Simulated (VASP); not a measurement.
## CsPbBr3: transverse stress against strain

CsPbBr3 (cubic perovskite, Pm-3m, 43.312 Å³/atom and stress up to 0.03 GPa in the relaxed cell, cube axes along x, y and z) under an equal strain ε along x and y, with z held. PBE in VASP (plane waves, PAW), 480 eV, 6×6×6 Γ-centred mesh, Gaussian smearing 0.05 eV; ions are relaxed, or left where forces stay under 0.02 eV/Å, within the symmetry of each cell. Against the start cell, which lies near the measured one, the relaxed cell differs by 7.1 % in volume; the values below rest on it. Stress is positive for a compressed cell.

Here s stands for strain and y for stress zz.

| strain (%) | stress zz (GPa) |
|---|---|
| -3.00 | ? |
| -1.50 | 0.18 |
| -1.00 | 0.11 |
| -0.50 | 0.04 |
| 0.00 | -0.03 |
| 0.50 | -0.10 |
| 1.00 | -0.16 |
| 1.50 | -0.22 |

The 7 complete rows are fitted with a straight line, y against s. Means: s 0, y -0.026. About the means, the sum of products is -0.94000 and the sum of squares of s is 7.0000; the slope is their ratio. Least squares gives y = -0.026 - 0.1343·s. Residuals (row less fit): 0.005, 0.002, -0.001, -0.004, -0.007, 0.000, 0.007; standard error 0.005 (degrees of freedom: 5). The slope gives the elastic constant 2C12 = 13.4 ± 0.2 GPa (± standard error of the fit, which holds the terms cut off).

Task: Predict the withheld y at s = -3.00 from the fit, and compare with the calculation.

Result: y = -0.026 - 0.1343 × (-3.0) = 0.377 GPa. The calculation gives 0.40 GPa, 0.023 GPa above the prediction (3.7 % of the range of y in the table). The row lies outside the fitted rows, so this is an extrapolation. The scatter of the fitted rows lies at the last printed digit.

A polynomial of degree 2 through the 12 other runs of the series gives 0.40 there, so most of the miss is curvature that the fit leaves out. The primitive cell can neither tilt nor turn polar against its symmetry, as such crystals can under strain. Spin-orbit coupling is left out, which can shift these values for the heavy elements here. CsPbBr3 is here the ideal cubic form; the compound distorts at low or room temperature. Rows are the converged runs of the series near zero and its far end, less any whose ions stayed unrelaxed beside relaxed ones; series whose fitted rows scatter by over a few per cent of the range, as at a crossing or softening among them, aren't shown in this form. Most that stay on the fit to the last digits aren't either.
